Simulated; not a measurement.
Pb_Al+V_N in wurtzite AlN (the name describes the start): one set of geometries, relaxed with PBE, evaluated (PAW, plane waves to 420 eV, 500 eV under r2SCAN) with PBE, r2SCAN.

Set-up: 96-site cell; 2×2×2 shifted k-points; start: the Al site; N 1.90 Å away; charged states image-corrected; no spin–orbit coupling; corrections reach 1.1 eV, so highly charged states may be off by several tenths; relaxed from one start, so a lower configuration may exist; flagged in the runs: a host whose relaxation on this sampling wasn't shown to rest.

| quantity | PBE | r2SCAN |
|---|---|---|
| host gap (eV) | 4.03 | 4.67 |
| ε(+2/+1) above the VBM (eV) | 2.18 | not settled |
| largest moment on one atom at charge +1 (μB) | 0.07 | 0.08 |
| largest moment on one atom at charge −1 (μB) | 0.05 | 0.06 |

PBE narrows the gap by 0.64 eV against r2SCAN, the highest level run.

The program is a quantum-chemistry and plane-wave code.
